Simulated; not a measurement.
**One base run on Ag₂PdO₂ (Immm, 5 atoms in the cell) and variants with one or two settings moved**

```
CELL_PARAMETERS angstrom
     -1.50402     2.27761     4.94885
      1.50402    -2.27761     4.94885
      1.50402     2.27761    -4.94885
ATOMIC_POSITIONS crystal
  Pd 0.00000 0.00000 0.00000
  O  0.86270 0.36270 0.50000
  O  0.13730 0.63730 0.50000
  Ag 0.35758 0.35758 0.00000
  Ag 0.64242 0.64242 0.00000
```

Base run A: r2SCAN, default PAW files made with PBE, self-consistent single point.

Its settings: basis.ecutwfc = 500 eV; kpoints.mp_grid.grid = 8 8 8; kpoints.mp_grid.shift = 0.5 0.5 0.5; hamiltonian.xc = r2scan; hamiltonian.pseudopotentials = {kind: paw} (the program's default PAW files); scf.occupations.method = cold; scf.occupations.width = 0.05 eV.

The starting cell comes from a database of published, mostly measured structures (it also holds non-ambient and calculated ones), without a prior relaxation at this level. Spin polarisation is off. The program's pressure includes its estimate of the finite-basis (Pulay) stress. The shifted mesh does not hold Γ, so a gap read on it misses any band edge there.

The program narrows the smearing width by itself where the gap is small, in run A as in runs G and H (to 0.0410 eV), so the narrowing there is no effect of the changed setting. In run B it undoes practically the whole change asked for (0.0407 eV against 0.0410 eV in run A), so that run doesn't show what a wider smearing does.

ΔF is the free energy per atom less that of run A. 

```csv
run,change,ΔF (meV/atom),pressure (GPa),largest force (eV/Å),gap on the mesh (eV),k-points,valence electrons
A,base,0.00,1.53,0.334,0.276,94,68
B,scf.occupations.width: 0.05 eV → 0.2 eV; width narrowed by the program to 0.0407 eV,0.00,1.53,0.334,0.276,94,68
C,kpoints.mp_grid.grid: 8 8 8 → 6 6 6; width narrowed by the program to 0.0427 eV,0.12,1.55,0.335,0.296,45,68
D,"1 x 1 x 2 supercell, mesh divided to match; kpoints.mp_grid.grid: 8 8 8 → 8 8 4; width narrowed by the program to 0.0395 eV",0.00,1.53,0.334,0.276,76,136
E,crystal.symmetry.detect: default → false; width narrowed by the program to 0.0410 eV,0.00,1.53,0.334,0.276,256,68
F,kpoints.mp_grid.grid: 8 8 8 → 5 5 5,-0.49,1.48,0.319,0.441,27,68
G,scf.mixing.preconditioner: default (the program chose Resta) → none; width narrowed by the program to 0.0410 eV,0.00,1.53,0.334,0.276,94,68
H,basis.precision: default → f64; width narrowed by the program to 0.0410 eV,0.00,1.53,0.334,0.276,94,68
```

Run C against A: The free energy stays essentially unchanged (within 1 meV/atom), the pressure moves little (1.53 to 1.55 GPa), the largest force hardly changes (0.334 to 0.335 eV/Å) and the gap on the mesh goes from 0.276 to 0.296 eV.

Run F against A: The free energy stays essentially unchanged (within 1 meV/atom), the pressure moves little (1.53 to 1.48 GPa), the largest force goes from 0.334 to 0.319 eV/Å and the gap on the mesh goes from 0.276 to 0.441 eV.

Keys are those of the program.
